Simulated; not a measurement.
Start from CdGa₂Se₄ (space group I-4, No. 82).

CdGa$_{2}$Se$_{4}$ is taken in the tetragonal space group I-4 (No. 82), Pearson symbol tI14. Lattice parameters: a = 5.8681 Å, b = 5.8681 Å, c = 10.9788 Å, α = 90.00°, β = 90.00°, γ = 90.00°. Se on 8g sees 2 Ga at 2.455 Å and 1 Cd at 2.684 Å (trigonal pyramidal). Ga1 on 2c is surrounded by 4 Se at 2.455 Å (tetrahedral). Ga2 on 2b is coordinated by 4 Se at 2.455 Å (tetrahedral). Cd on 2a sees 4 Se at 2.684 Å (tetrahedral). (Neighbours: up to the widest gap in distance over summed covalent radii, below 1.35, at either atom; cation-cation and far metal-metal contacts left out.)
(The calculation used a cell of 7 atoms; values per cell refer to that cell.)

Method: PBE/PAW, no spin-orbit coupling.

Strains are applied to the cell and any free atomic positions relax.

One change was made to it. Results:

```tsv
quantity	base	after
energy relative to the base (free energy F)	0 meV/atom	+24 meV/atom
band gap	1.34 eV	1.46 eV
electron mass	0.17 mₑ along c, 0.13 mₑ across (at Γ)	0.20 mₑ along c, 0.12 mₑ across (at Γ)
width of the top valence band	0.69 eV	0.95 eV
largest internal atomic displacement	–	0.093 Å
```

Task: What was done to the base?
A. isotropic strain −0.75 %
B. isotropic strain −2.25 %
C. isotropic strain −3.00 %
D. isotropic strain −1.50 %

Result: C, isotropic strain −3.00 %. For comparison, the energy relative to the base in the other runs: isotropic strain −2.25 % gives +13 meV/atom; isotropic strain −0.75 % gives +1.4 meV/atom; isotropic strain −1.50 % gives +5.7 meV/atom.

Effective masses come from finite differences of ±0.01 Å⁻¹. Whether these cells are dynamically stable was not tested.
